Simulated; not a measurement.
Take MgF2 in the rutile structure (space group P4_2/mnm, No. 136; a = 4.6984 Å, c = 3.0928 Å) as the base. Axes: x, y, z lie along a, b, c of the conventional cell.

Computed with PBE (PAW; 420 eV plane waves; no spin-orbit coupling).

For the base:

```
Property                              Result
---------------------  ---------------------
Gap character                    direct at Γ
Valence-band top at Γ  0.00, -0.31, -0.31 eV
```

The change: a pure shear with ε_yz = ε_zy = 0.0047, atoms relaxed at fixed cell.

Problem. What does the calculation give for the stress, gap character and valence-band top at Γ after the change?

Solution. The stress (xx, yy, zz, yz, xz, xy; compression positive) is (0.00, 0.00, 0.00, -0.47, 0.00, 0.00) GPa; the gap character stays direct at Γ; the valence-band top at Γ (three highest levels, from the VBM) remains 0.00, -0.31, -0.31 eV.

The cells carry an imposed strain or load. No phonon test of stability was made. Labels are those of the standard path for the cell's own space group.
